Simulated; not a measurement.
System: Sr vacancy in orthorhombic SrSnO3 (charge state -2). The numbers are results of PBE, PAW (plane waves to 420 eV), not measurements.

80-site cell at the relaxed PBE lattice, one k-point at (0.250, 0.250, 0.250), smearing 0.01 eV, spin-restricted, no finite-size correction. Static, classical nuclei. The charge state is imposed; whether it is stable for some Fermi level was not computed. Forms of the defect that were not tried may lie lower.

Barriers: single points on a 2×2×2 k-point mesh shifted by half a step at the bands' geometries.

Relaxed starting cell (atoms counted from 1):

```
CELL_PARAMETERS angstrom
     11.62055     0.00000     0.00000
      0.00000     8.17892     0.00000
      0.00000     0.00000    11.55157
ATOMIC_POSITIONS crystal
  Sr 0.48264 0.74992 0.50892
  Sr 0.99069 0.74997 0.00194
  Sr 0.98187 0.74998 0.50390
  Sr 0.23382 0.75002 0.24492
  Sr 0.23514 0.74996 0.74908
  Sr 0.72915 0.74994 0.24251
  Sr 0.72912 0.74998 0.74759
  Sr 0.26739 0.24987 0.25139
  Sr 0.26696 0.24994 0.75586
  Sr 0.75799 0.24994 0.24703
  Sr 0.76576 0.24990 0.75502
  Sr 0.01533 0.24988 0.49477
  Sr 0.01854 0.24989 0.99690
  Sr 0.51689 0.24989 0.49644
  Sr 0.51830 0.24982 0.99821
  Sn 0.99900 0.49975 0.24973
  Sn 0.99988 0.49992 0.74998
  Sn 0.49840 0.50346 0.24721
  Sn 0.49857 0.50167 0.75403
  Sn 0.99899 0.00010 0.24972
  Sn 0.99990 0.99993 0.74998
  Sn 0.49839 0.99641 0.24724
  Sn 0.49856 0.99817 0.75401
  Sn 0.25496 0.99679 0.00084
  Sn 0.24958 0.00058 0.49983
  Sn 0.74887 0.99620 0.99935
  Sn 0.74880 0.99999 0.49978
  Sn 0.25495 0.50306 0.00086
  Sn 0.24957 0.49927 0.49982
  Sn 0.74887 0.50359 0.99935
  Sn 0.74881 0.49988 0.49979
  O  0.25824 0.74992 0.46199
  O  0.23968 0.74991 0.96459
  O  0.75795 0.74993 0.46116
  O  0.76957 0.74989 0.96088
  O  0.01232 0.74997 0.28822
  O  0.01050 0.74995 0.78521
  O  0.50824 0.74996 0.29179
  O  0.50671 0.74993 0.77326
  O  0.49132 0.24990 0.21512
  O  0.49332 0.24991 0.71285
  O  0.98564 0.24989 0.21363
  O  0.98959 0.24988 0.71070
  O  0.23893 0.24996 0.03546
  O  0.23881 0.24994 0.53812
  O  0.74461 0.24991 0.03103
  O  0.74344 0.24994 0.53818
  O  0.34765 0.52466 0.15329
  O  0.35493 0.53716 0.64395
  O  0.85787 0.54155 0.14321
  O  0.85626 0.54172 0.64346
  O  0.34777 0.97510 0.15310
  O  0.35507 0.96256 0.64373
  O  0.85807 0.95797 0.14293
  O  0.85644 0.95791 0.64321
  O  0.10642 0.96551 0.10720
  O  0.10584 0.96009 0.60572
  O  0.61457 0.97427 0.11421
  O  0.60680 0.96373 0.60724
  O  0.39342 0.46143 0.39533
  O  0.38794 0.44697 0.88916
  O  0.89291 0.46315 0.39439
  O  0.89317 0.45953 0.89250
  O  0.14084 0.04228 0.35801
  O  0.14208 0.03886 0.85700
  O  0.64084 0.04085 0.35884
  O  0.64424 0.03869 0.85546
  O  0.39326 0.03865 0.39513
  O  0.38781 0.05284 0.88899
  O  0.89272 0.03691 0.39414
  O  0.89304 0.04042 0.89230
  O  0.10627 0.53420 0.10702
  O  0.10564 0.53958 0.60549
  O  0.61438 0.52542 0.11396
  O  0.60662 0.53588 0.60702
  O  0.14098 0.45772 0.35780
  O  0.14218 0.46113 0.85678
  O  0.64098 0.45929 0.35861
  O  0.64440 0.46127 0.85522
```
Cell charge -2.

End state 1 differs by these moves (Å; atoms that move under 0.08 Å are left out):

```json
[
 {"atom": "1", "element": "Sr", "Δx": "-0.04", "Δy": "0.00", "Δz": "-0.07"},
 {"atom": "2", "element": "Sr", "Δx": "-0.08", "Δy": "0.00", "Δz": "0.04"},
 {"atom": "4", "element": "Sr", "Δx": "2.85", "Δy": "0.00", "Δz": "-2.74"},
 {"atom": "5", "element": "Sr", "Δx": "-0.03", "Δy": "0.00", "Δz": "-0.09"},
 {"atom": "6", "element": "Sr", "Δx": "0.14", "Δy": "0.00", "Δz": "0.07"},
 {"atom": "10", "element": "Sr", "Δx": "0.12", "Δy": "0.00", "Δz": "0.07"},
 {"atom": "15", "element": "Sr", "Δx": "-0.12", "Δy": "0.00", "Δz": "0.06"},
 {"atom": "32", "element": "O", "Δx": "-0.02", "Δy": "0.00", "Δz": "0.17"},
 {"atom": "33", "element": "O", "Δx": "0.22", "Δy": "0.00", "Δz": "-0.07"},
 {"atom": "35", "element": "O", "Δx": "-0.08", "Δy": "0.00", "Δz": "0.01"},
 {"atom": "36", "element": "O", "Δx": "-0.26", "Δy": "0.00", "Δz": "-0.03"},
 {"atom": "38", "element": "O", "Δx": "0.13", "Δy": "0.00", "Δz": "-0.03"},
 {"atom": "39", "element": "O", "Δx": "0.02", "Δy": "0.00", "Δz": "0.18"},
 {"atom": "46", "element": "O", "Δx": "-0.10", "Δy": "0.00", "Δz": "0.06"},
 {"atom": "48", "element": "O", "Δx": "0.20", "Δy": "0.01", "Δz": "-0.20"},
 {"atom": "52", "element": "O", "Δx": "0.20", "Δy": "-0.01", "Δz": "-0.19"},
 {"atom": "56", "element": "O", "Δx": "-0.10", "Δy": "0.08", "Δz": "-0.12"},
 {"atom": "58", "element": "O", "Δx": "-0.08", "Δy": "-0.13", "Δz": "-0.08"},
 {"atom": "61", "element": "O", "Δx": "0.04", "Δy": "0.10", "Δz": "0.03"},
 {"atom": "64", "element": "O", "Δx": "-0.03", "Δy": "0.09", "Δz": "0.04"},
 {"atom": "69", "element": "O", "Δx": "0.04", "Δy": "-0.10", "Δz": "0.03"},
 {"atom": "72", "element": "O", "Δx": "-0.10", "Δy": "-0.08", "Δz": "-0.11"},
 {"atom": "74", "element": "O", "Δx": "-0.07", "Δy": "0.13", "Δz": "-0.08"},
 {"atom": "76", "element": "O", "Δx": "-0.03", "Δy": "-0.09", "Δz": "0.04"}
]
```

Q: Predict the forward and backward barriers to end state 1 from PBE, PAW.

A: forward 3.15 eV, backward 3.15 eV; at the saddle point atom 4 has neighbours 2 O at 2.31, O at 2.39, O at 2.40 Å. The saddle point's order was not checked, and it lies on a symmetry element of the cell, where a band can be held.

End state 2 differs by these moves (Å; atoms that move under 0.08 Å are left out):

```
atom  element     Δx     Δy     Δz
----  -------  -----  -----  -----
2          Sr  -0.13   0.00   0.01
7          Sr  -2.83   0.00   2.93
10         Sr   0.11   0.00   0.08
12         Sr  -0.08   0.00   0.10
19         Sn   0.08   0.01  -0.05
23         Sn   0.08  -0.01  -0.05
33          O   0.24   0.00   0.00
35          O  -0.15   0.00   0.19
37          O   0.11   0.00   0.05
39          O  -0.20   0.00   0.14
42          O   0.09   0.00  -0.02
43          O   0.06   0.00   0.10
48          O   0.10   0.12  -0.10
51          O   0.10  -0.13  -0.08
52          O   0.10  -0.12  -0.10
55          O   0.10   0.13  -0.08
58          O  -0.11  -0.10  -0.09
59          O  -0.10   0.09  -0.12
61          O   0.05   0.12   0.05
67          O  -0.07   0.12   0.07
69          O   0.05  -0.11   0.05
74          O  -0.11   0.10  -0.09
75          O  -0.10  -0.09  -0.12
79          O  -0.07  -0.12   0.07
```

Q: Predict the forward and backward barriers to end state 2 from PBE, PAW.

A: forward 3.11 eV, backward 3.11 eV; at the saddle point atom 7 has neighbours O at 2.29, O at 2.31, 2 O at 2.40 Å. The saddle point's order was not checked, and it lies on a symmetry element of the cell, where a band can be held.
